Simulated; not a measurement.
# Response to strain in MoSi2

Consider MoSi2 (space group I4/mmm, No. 139; relaxed with 0.1 eV smearing).

```yaml
crystal:
  lattice:
    - [-1.60843, 1.60843, 3.93738]
    - [1.60843, -1.60843, 3.93738]
    - [1.60843, 1.60843, -3.93738]
  atoms:
    - { symbol: Mo, position: [0.00000, 0.00000, 0.00000] }
    - { symbol: Si, position: [0.33507, 0.33507, 0.00000] }
    - { symbol: Si, position: [0.66493, 0.66493, 0.00000] }
```

Cartesian axes are those of the cell as printed.

Strains are applied to the cell and any free atomic positions relax.

Calculations: Kohn–Sham DFT with the PBE functional, run with PAW and 420 eV plane waves, no spin-orbit coupling, earlier PAW set.

Candidates:
(a) uniaxial strain ε_xx = +2.38 %
(b) isotropic strain −4.70 %
(c) isotropic strain −3.12 %

Notes on the quantities. energy relative to the base: free energy F.

### Question
Order them by energy relative to the base, highest first.

### Answer
(b) isotropic strain −4.70 % (+0.204 eV/atom), (c) isotropic strain −3.12 % (+85 meV/atom), (a) uniaxial strain ε_xx = +2.38 % (+9.0 meV/atom)

Stability against distortions was not tested. The final runs are not spin-polarised.
